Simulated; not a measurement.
Surface energy of the (211) surface of bcc W in its 1x1 cell, outermost plane spacing 1.30 Å in the ideal cut, worked from total energies, which count from the potentials' own zero.

Level of theory: PBE (plane waves to 420 eV, PAW).

Slab: 9 atoms, 10.4 Å thick at the start (thin: gaps and levels are the slab's own); k 14x8x1, smearing 0.1 eV, dipole-corrected; all atoms relaxed; symmetry of the start imposed; no spin, no spin-orbit, no U.

```tsv
quantity	value
slab, W9	-93458.0372 eV
bulk cell, W, on the slab's in-plane mesh	-10384.8210 eV
area of one face	12.419 Å²
```

### Question
What surface energy follows, as the mean over the slab's two faces?

### Answer
the slab holds N = 9 bulk cells, so E(slab) − N·E(bulk) = 5.352 eV. Divided by 2A = 24.84 Å² this is 215.5 meV/Å², and with 1 eV/Å² = 16.02 J/m², γ = 3.45 J/m².
